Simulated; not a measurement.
Worked example: self-consistent single point of a (101) slab of KZnF3 (cut from a parent of space group no. 221; 15 atoms in the cell) in the unnamed code.

Method: PBE, PAW files (plane waves; the unnamed code).

```
CELL_PARAMETERS angstrom
      4.04216     0.00000     0.00000
      0.00000     5.71647     0.00000
      0.00000     0.00000    17.15490
ATOMIC_POSITIONS crystal
  K  0.00000 0.46569 0.37488
  K  0.00000 0.96569 0.54171
  K  0.00000 0.46569 0.70854
  Zn 0.50000 0.96569 0.37488
  Zn 0.50000 0.46569 0.54171
  Zn 0.50000 0.96569 0.70854
  F  0.50000 0.21569 0.29146
  F  0.00000 0.96569 0.37488
  F  0.50000 0.71569 0.29146
  F  0.50000 0.71569 0.45830
  F  0.00000 0.46569 0.54171
  F  0.50000 0.21569 0.45830
  F  0.50000 0.21569 0.62513
  F  0.00000 0.96569 0.70854
  F  0.50000 0.71569 0.62513
```

Reference input (self-consistent single point, DFT, PBE, plane waves, PAW files): basis.ecutwfc = 30.9 Ry; kpoints.mp_grid.grid = 7 5 1; hamiltonian.xc = pbe; hamiltonian.pseudopotentials = {kind: paw} (the program's default PAW files); scf.occupations.method = fermi_dirac; scf.occupations.width = 0.0073 Ry. This run's input differs from it in these lines:

Unnamed-code input:
```diff
@@ -22,3 +22,3 @@
 basis:
-  ecutwfc: 30.9 Ry
+  ecutwfc: 54.0 Ry
 kpoints:
```

The program printed (abridged):

```
SCF iter   1: F=—  HF=-21865.075724 eV  |F-HF|=—  |Δ(HF+E_count)|=         —  Δρ=8.13e-2  dr2=3.82e1  ethr=3.10e-3  ⟨swp⟩=8.1  Hψ=4211  notcnv=0  defer=36
all-band conjugate gradients solve this SCF's bands
preconditioner: auto → Resta (q_TF=auto, 2.254 Å⁻¹)
SCF iter   2: F=—  HF=-21856.014631 eV  |F-HF|=—  |Δ(HF+E_count)|=    9.06e0  Δρ=7.26e-2  dr2=3.86e1  ethr=3.10e-3  ⟨swp⟩=4.6  Hψ=2109  notcnv=0  defer=117
   [... lines left out ...]
SCF iter  13: F=—  HF=-21853.639783 eV  |F-HF|=—  |Δ(HF+E_count)|=   2.99e-4  Δρ=4.04e-5  dr2=5.12e-6  ethr=4.45e-8  ⟨swp⟩=2.0  Hψ=1340  notcnv=0  defer=90
SCF iter  14: F=—  HF=-21853.639785 eV  |F-HF|=—  |Δ(HF+E_count)|=   2.59e-6  Δρ=1.42e-5  dr2=7.72e-7  ethr=4.06e-9  ⟨swp⟩=2.0  Hψ=1483  notcnv=0  defer=90
SCF iter  15: F=—  HF=-21853.639785 eV  |F-HF|=—  |Δ(HF+E_count)|=   5.05e-8  Δρ=6.26e-6  dr2=1.68e-7  ethr=6.13e-10  ⟨swp⟩=2.0  Hψ=1472  notcnv=0  defer=90
SCF iter  16: F=-21853.639785 eV  HF=-21853.639785 eV  |F-HF|=4.28e-9  |Δ(HF+E_count)|=   2.87e-8  Δρ=2.61e-6  dr2=2.28e-8  ethr=7.94e-11  ⟨swp⟩=20.8  Hψ=5975  notcnv=0
SCF 1 converged in 16 iterations: F = -21853.639785 eV  dr2 = 2.28e-8
Free energy (F): -21853.639785 eV
Internal energy: -21853.449113 eV  (E = F + TS)
E sigma→0 (E₀):  -21853.544449 eV
Entropy (-TS):   -0.190673 eV (-12.712 meV/atom)
Fermi energy:    -0.246417 eV
--- Forces (eV/Å), atoms counted from 1 ---
  atom   1  K      0.00000000     0.00000000    -1.17113533
  atom   2  K      0.00000000     0.00000000    -0.78012794
  atom   3  K      0.00000000     0.00000000    -0.37015637
  atom   4  Zn     0.00000000     0.00000000    -2.54798144
  atom   5  Zn     0.00000000     0.00000000    -1.52082014
  atom   6  Zn     0.00000000     0.00000000    -0.32776479
  atom   7  F      0.00000000    -0.16354448     0.76266098
  atom   8  F      0.00000000     0.00000000     0.75629971
   [... lines left out ...]
  atom  15  F      0.00000000    -0.01938479     0.79603912
--- Stress (GPa, compression-positive) ---
        2.165500       0.000000       0.000000
        0.000000       1.741597       0.000000
        0.000000       0.000000       0.354121
  P = ⅓ Tr σ = 1.4204 GPa (14.204 kbar)
  The stress holds the Pulay correction. Without it, at fixed plane waves, as pw.x and ABINIT print it: P = 1.4128 GPa
```

The run converged in 16 iterations. Against the reference run the free energy falls by 3.9 meV/atom and the largest force hardly changes (2.550 to 2.548 eV/Å).

The starting cell comes from a database of computed structures (which also holds hypothetical and non-ambient phases and stackings), without a prior relaxation at this level. The slab is cut from that crystal, and its faces are unrelaxed. Its lattice was rescaled in the plane by a random factor within 2.5 % of one. Spin polarisation is off, though cut faces can carry moments; the slab shows no gap. The two faces of this cut differ, and no dipole correction was used. Forces in this geometry exceed 1 eV/Å.

Cost on one core of a shared machine: roughly 90 s.
